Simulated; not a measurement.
# Energy of BAs (space group No. 62) less that of zinc-blende BAs, by level of theory

No measured value is used here.

Question: Put these levels in order of the energy of BAs (space group No. 62) less that of zinc-blende BAs that they give for BAs, smallest first: PBE, PBE-D3(BJ), PBEsol.

Answer: PBE (244 meV/atom), PBEsol (272 meV/atom), PBE-D3(BJ) (300 meV/atom)

The No. 62 (Pnma) phase is hypothetical: a cell of four BAs units relaxed from a GeS-type start. Each level is taken at its own relaxed cell. The program's density-functional and Hartree–Fock values are scalar-relativistic unless marked +SOC, with PAW data made under PBE.
